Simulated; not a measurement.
Starting structure for O2 on the 1x1 (101) surface of anatase TiO2 (cut with top plane O), one in a 2x1 cell, started at the site 'hollow O-O-O over O at depth 4.4 Å'.

Host crystal: anatase TiO2, with a band gap (PBE, scalar-relativistic without spin-orbit coupling).

```yaml
crystal:
  lattice:
    - [7.59752, 0.00000, 0.00000]
    - [1.89938, 5.20899, 0.00000]
    - [0.00000, 0.00000, 28.50000]
  atoms:
    - { symbol: O, position: [0.14089, 0.43645, 0.33526] }
    - { symbol: O, position: [0.64089, 0.43645, 0.33526] }
    - { symbol: Ti, position: [0.06428, 0.74287, 0.36727] }
    - { symbol: Ti, position: [0.56428, 0.74287, 0.36727] }
    - { symbol: O, position: [0.28898, 0.84409, 0.35911] }
    - { symbol: O, position: [0.78898, 0.84409, 0.35911] }
    - { symbol: O, position: [0.46828, 0.12690, 0.38395] }
    - { symbol: O, position: [0.96828, 0.12690, 0.38395] }
    - { symbol: Ti, position: [0.19890, 0.20438, 0.38398] }
    - { symbol: Ti, position: [0.69890, 0.20438, 0.38398] }
    - { symbol: O, position: [0.11103, 0.55589, 0.41952] }
    - { symbol: O, position: [0.61103, 0.55589, 0.41952] }
    - { symbol: O, position: [0.21927, 0.12291, 0.45736] }
    - { symbol: O, position: [0.71927, 0.12291, 0.45736] }
    - { symbol: Ti, position: [0.13521, 0.45918, 0.48977] }
    - { symbol: Ti, position: [0.63521, 0.45918, 0.48977] }
    - { symbol: O, position: [0.36508, 0.53967, 0.49123] }
    - { symbol: O, position: [0.86508, 0.53967, 0.49123] }
    - { symbol: O, position: [0.04246, 0.83018, 0.50877] }
    - { symbol: O, position: [0.54246, 0.83018, 0.50877] }
    - { symbol: Ti, position: [0.27233, 0.91067, 0.51023] }
    - { symbol: Ti, position: [0.77233, 0.91067, 0.51023] }
    - { symbol: O, position: [0.18826, 0.24694, 0.54264] }
    - { symbol: O, position: [0.68826, 0.24694, 0.54264] }
    - { symbol: O, position: [0.29651, 0.81396, 0.58048] }
    - { symbol: O, position: [0.79651, 0.81396, 0.58048] }
    - { symbol: Ti, position: [0.20863, 0.16547, 0.61602] }
    - { symbol: Ti, position: [0.70863, 0.16547, 0.61602] }
    - { symbol: O, position: [0.43926, 0.24295, 0.61605] }
    - { symbol: O, position: [0.93926, 0.24295, 0.61605] }
    - { symbol: O, position: [0.11856, 0.52576, 0.64089] }
    - { symbol: O, position: [0.61856, 0.52576, 0.64089] }
    - { symbol: Ti, position: [0.34325, 0.62698, 0.63273] }
    - { symbol: Ti, position: [0.84325, 0.62698, 0.63273] }
    - { symbol: O, position: [0.26665, 0.93341, 0.66474] }
    - { symbol: O, position: [0.76665, 0.93341, 0.66474] }
    - { symbol: O, position: [0.02683, 0.89267, 0.69211] }
    - { symbol: O, position: [0.12555, 0.89267, 0.72720] }
```

The numbers are results of PBE with D3(BJ) dispersion (plane waves to 420 eV, PAW), not measurements.

Set-up: 38 atoms, 9.4 Å thick at the start under the adsorbate (thin: gaps and levels are the slab's own); mesh 3x4x1; 0.01 eV smearing; dipole correction on; 14 atoms held, the rest relaxed; no symmetry held; spin-polarised from one start with parallel moments (other orders not tried), no spin-orbit, no U. Held atoms (counted from 1): 1, 2, 3, 4, 5, 6, 7, 8, 9, 10, 11, 12, 13, 14.

Q: Which atoms move most when this structure relaxes, how far, and what energy is gained?

A: the energy falls by 2.00 eV. The run ends with a moment of 2.0 μB a cell. At the end no host atom lies within bonding distance. In D3-corrected PBE this state lies 0.06 eV over the lowest of the starts that converged ('over Ti at depth 1.4 Å'). Moves over a fifth of the largest (Å, atoms counted from 1):

```tsv
atom	Δx	Δy	Δz
O37	-0.01	0.36	1.79
O38	-0.78	-0.84	0.61
```

Path of the relaxation:

```json
[
 {"step": "1", "E − E_final (eV)": "1.999", "largest force component (eV/Å)": "3.759"},
 {"step": "5", "E − E_final (eV)": "0.214", "largest force component (eV/Å)": "0.397"},
 {"step": "9", "E − E_final (eV)": "0.031", "largest force component (eV/Å)": "0.105"},
 {"step": "14", "E − E_final (eV)": "0.020", "largest force component (eV/Å)": "0.090"},
 {"step": "19", "E − E_final (eV)": "0.013", "largest force component (eV/Å)": "0.042"},
 {"step": "24", "E − E_final (eV)": "0.004", "largest force component (eV/Å)": "0.097"},
 {"step": "30", "E − E_final (eV)": "0.001", "largest force component (eV/Å)": "0.076"},
 {"step": "35", "E − E_final (eV)": "0.000", "largest force component (eV/Å)": "0.004"}
]
```
